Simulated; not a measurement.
Amorphous Al$_{28}$O$_{42}$Mo, 71 atoms at 3.34 g/cm³, one PBE-relaxed geometry, zone centre. Methods: PBE, scalar-relativistic without spin-orbit coupling; r2SCAN, scalar-relativistic without spin-orbit coupling; HSE06, scalar-relativistic without spin-orbit coupling. Plane waves to 420 eV (r2SCAN 500 eV); exact exchange is cut at the cell's faces. The spin states differ: PBE was run without spin polarisation, r2SCAN ended with a moment of 2 μB per cell, and HSE06 with no net moment but opposed local spins (absolute magnetisation 1.06 μB). The shifts between methods therefore mix the change of functional with that of spin state, and no check was made that these are the lowest spin states. The usual formal charges leave 6 electrons over, so the level spacing at the Fermi energy parts defect or band states and needn't be the band gap. At PBE the levels at both edges of the gap are localised (band-tail or defect states), and the nearest spread-out levels lie 4.5 eV apart at the zone centre.

It comes from a melt-quench run on a machine-learned potential (CHGNet), relaxed afterwards by DFT. O atoms were pushed apart under 1.9 Å during the dynamics, to hinder bonds among them. The hot cell started wider than the set density and was brought back towards it in steps. It is the lowest in DFT energy of 2 quenches. It is a model cell: composition and starting density were chosen by hand, and all elements were melted together. No dispersion term was used. Its density started from a set value of 3.24 and ended at 3.34 g/cm³. The simulated quench (nominally 340 K/ps over its main leg) is rapid and tends to freeze in more defects than a deposited or slowly cooled glass has. Values belong to this one cell and scatter from quench to quench. The volume was free in the relaxation, at fixed shape. Stress components on the final sampling reach 3.0 GPa. On a 2×2×2 Γ-centred mesh force components of up to 0.35 eV/Å stay, since the relaxation ran on the zone centre alone.

The relaxation ran on the zone centre alone. At PBE the level spacing at the Fermi energy is 0.76 eV on a 2×2×2 Γ-centred mesh, and the spacing at the zone centre alone 0.80 eV.

### Question
What zone-centre spacing does r2SCAN give, roughly?

### Answer
1.15 eV (+0.36 eV against PBE).

### Question
What zone-centre spacing does HSE06 give, roughly?

### Answer
2.56 eV (+1.76 eV against PBE).

The highest filled and the lowest empty state spread over these numbers of atoms (participation numbers): PBE: 2.1 and 2.1; r2SCAN: 2.2 and 3.8; HSE06: 4.5 and 24.5.
